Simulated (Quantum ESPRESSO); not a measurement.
**Quantum ESPRESSO run on LaAg₃ (Fm-3m, 4 atoms in the cell): self-consistent single point**

Computed with LDA (PZ), GBRV 1.5 ultrasoft (LDA) pseudopotentials (plane waves; Quantum ESPRESSO).

Input:

```fortran
&control
    calculation = 'scf',
    prefix = 'scf',
    outdir = './out',
    pseudo_dir = './',
    tprnfor = .true.,
    tstress = .true.,
/
&system
    ibrav = 2,
    A = 7.1410200000,
    nat = 4,
    ntyp = 2,
    ecutwfc = 40,
    ecutrho = 320,
    occupations = 'smearing',
    smearing = 'gauss',
    degauss = 0.0073499,
/
&electrons
    conv_thr = 1e-10,
    mixing_beta = 0.5,
/
ATOMIC_SPECIES
La   138.9055  la_lda_v1.uspp.F.UPF
Ag   107.8682  ag_lda_v1.4.uspp.F.UPF
ATOMIC_POSITIONS angstrom
La    0.0000000000    0.0000000000    0.0000000000
Ag   -1.7852550000    1.7852550000    1.7852550000
Ag   -5.3557650000    5.3557650000    5.3557650000
Ag   -3.5705100000    3.5705100000    3.5705100000
K_POINTS automatic
6 6 6  0 0 0
```

Log, with long lists cut:

```
     G-vector sticks info
     --------------------
     sticks:   dense  smooth     PW     G-vecs:    dense   smooth      PW
     Sum        2017    1003    301                59535    20875    3479

     bravais-lattice index     =            2
     lattice parameter (alat)  =      13.4946  a.u.
     unit-cell volume          =     614.3521 (a.u.)^3
     number of atoms/cell      =            4
     number of atomic types    =            2
     number of electrons       =        68.00
     number of Kohn-Sham states=           41
     kinetic-energy cutoff     =      40.0000  Ry
     charge density cutoff     =     320.0000  Ry
     scf convergence threshold =      1.0E-10
     mixing beta               =       0.5000
     number of iterations used =            8  plain     mixing
     Exchange-correlation=  SLA  PZ   NOGX NOGC
                           (   1   1   0   0   0   0   0)

     crystal axes: (cart. coord. in units of alat)
               a(1) = (  -0.500000   0.000000   0.500000 )
               a(2) = (   0.000000   0.500000   0.500000 )
               a(3) = (  -0.500000   0.500000   0.000000 )

     reciprocal axes: (cart. coord. in units 2 pi/alat)
               b(1) = ( -1.000000 -1.000000  1.000000 )
               b(2) = (  1.000000  1.000000  1.000000 )
               b(3) = ( -1.000000  1.000000 -1.000000 )

     ./la_lda_v1.uspp.F.UPF
     Pseudo is Ultrasoft + core correction, Zval = 11.0
     Using radial grid of  995 points,  8 beta functions with:
     Q(r) pseudized with  8 coefficients,  rinner =    1.700   1.700   1.700
                                                       1.700   1.700   1.700
                                                       1.700

     ./ag_lda_v1.4.uspp.F.UPF
     Pseudo is Ultrasoft + core correction, Zval = 19.0
     Using radial grid of  887 points,  6 beta functions with:
     Q(r) pseudized with  6 coefficients,  rinner =    1.300   1.300   1.300
                                                       1.300   1.300

     atomic species   valence    mass     pseudopotential
     La               11.00   138.90550     La( 1.00)
     Ag               19.00   107.86820     Ag( 1.00)

     48 Sym. Ops., with inversion, found

   Cartesian axes

     site n.     atom                  positions (alat units)
         1        La     tau(   1) = (   0.0000000   0.0000000   0.0000000  )
         2        Ag     tau(   2) = (  -0.2500000   0.2500000   0.2500000  )
         3        Ag     tau(   3) = (  -0.7500000   0.7500000   0.7500000  )
         4        Ag     tau(   4) = (  -0.5000000   0.5000000   0.5000000  )

     number of k points=    16  Gaussian smearing, width (Ry)=  0.0073
                       cart. coord. in units 2pi/alat
        k(    1) = (   0.0000000   0.0000000   0.0000000), wk =   0.0092593
        k(    2) = (  -0.1666667   0.1666667  -0.1666667), wk =   0.0740741
        k(    3) = (  -0.3333333   0.3333333  -0.3333333), wk =   0.0740741
   [... 13 lines left out ...]

     Dense  grid:    59535 G-vectors     FFT dimensions: (  60,  60,  60)

     Smooth grid:    20875 G-vectors     FFT dimensions: (  40,  40,  40)

     Initial potential from superposition of free atoms

     starting charge      66.4712, renormalised to      68.0000

     negative rho (up, down):  8.678E-02 0.000E+00

     Self-consistent Calculation

     iteration #  1     ecut=    40.00 Ry     beta= 0.50
     Davidson diagonalization with overlap
     ethr =  1.00E-02,  avg # of iterations =  2.0

     total energy              =    -980.59878762 Ry
     estimated scf accuracy    <      14.68105882 Ry

     iteration #  2     ecut=    40.00 Ry     beta= 0.50
     Davidson diagonalization with overlap
     ethr =  1.00E-02,  avg # of iterations =  4.9

     total energy              =    -989.07065631 Ry
     estimated scf accuracy    <      11.90623179 Ry

     iteration #  3     ecut=    40.00 Ry     beta= 0.50
     Davidson diagonalization with overlap
     ethr =  1.00E-02,  avg # of iterations =  2.0

     negative rho (up, down):  1.624E-03 0.000E+00

     total energy              =    -989.49429965 Ry
     estimated scf accuracy    <       1.90882320 Ry

   [... 10 blocks of this kind left out ...]

     iteration # 14     ecut=    40.00 Ry     beta= 0.50
     Davidson diagonalization with overlap
     ethr =  5.51E-11,  avg # of iterations =  3.7

     negative rho (up, down):  6.596E-02 0.000E+00

     total energy              =    -989.36886759 Ry
     estimated scf accuracy    <          2.6E-09 Ry

     iteration # 15     ecut=    40.00 Ry     beta= 0.50
     Davidson diagonalization with overlap
     ethr =  3.76E-12,  avg # of iterations =  3.5

     negative rho (up, down):  6.596E-02 0.000E+00

     End of self-consistent calculation

          k = 0.0000 0.0000 0.0000 (  2685 PWs)   bands (ev):

   -78.1241 -78.1235 -77.6984 -41.6687 -41.6687 -41.6687 -41.6648 -41.6648
   -41.6648 -41.2358 -41.2358 -41.2358 -18.9944  -2.6584  -2.6584  -2.6584
     7.7512   8.3574   8.3574   9.1692   9.1692   9.1692   9.1868   9.1868
     9.1868   9.7922   9.7922   9.7922   9.9198   9.9198  10.1431  10.1431
    14.4014  14.4014  14.4014  14.8674  15.5383  15.5383  15.5383  15.8996
    17.0068

          k =-0.1667 0.1667-0.1667 (  2644 PWs)   bands (ev):

   -78.1241 -78.1236 -77.6984 -41.6685 -41.6685 -41.6684 -41.6647 -41.6647
   -41.6642 -41.2356 -41.2356 -41.2354 -18.9930  -2.6838  -2.6607  -2.6607
     8.0867   8.4709   8.4709   8.9035   9.0740   9.0740   9.1954   9.1954
     9.3161   9.6707   9.6707   9.8830  10.0651  10.0651  10.1253  10.1253
    13.3040  14.3917  14.3917  15.1933  15.5598  15.5598  15.6970  15.9016
    15.9230

   [... 14 blocks of this kind left out ...]

     the Fermi energy is    13.9199 ev

!    total energy              =    -989.36886759 Ry
     estimated scf accuracy    <          3.8E-11 Ry
     smearing contrib. (-TS)   =      -0.00076779 Ry
     internal energy E=F+TS    =    -989.36809981 Ry

     The total energy is F=E-TS. E is the sum of the following terms:
     one-electron contribution =    -490.99268279 Ry
     hartree contribution      =     272.75774773 Ry
     xc contribution           =    -134.51546353 Ry
     ewald contribution        =    -636.61770121 Ry

     convergence has been achieved in  15 iterations

     negative rho (up, down):  6.596E-02 0.000E+00

     Forces acting on atoms (cartesian axes, Ry/au):

     atom    1 type  1   force =     0.00000000    0.00000000    0.00000000
   [... zero for the other atoms too ...]

     Total force =     0.000000     Total SCF correction =     0.000000

     negative rho (up, down):  6.596E-02 0.000E+00
          total   stress  (Ry/bohr**3)                   (kbar)     P=      -66.02
  -0.00044877   0.00000000   0.00000000          -66.02        0.00        0.00
   0.00000000  -0.00044877  -0.00000000            0.00      -66.02       -0.00
   0.00000000  -0.00000000  -0.00044877            0.00       -0.00      -66.02

   JOB DONE.
```

The run converged in 15 iterations.

The starting cell comes from a database of computed structures (which also holds hypothetical and non-ambient phases and stackings), without a prior relaxation at this level. With a pressure of about -7 GPa the cell is away from its equilibrium volume at this level.

Cost on one core of a shared machine: roughly 3 min.
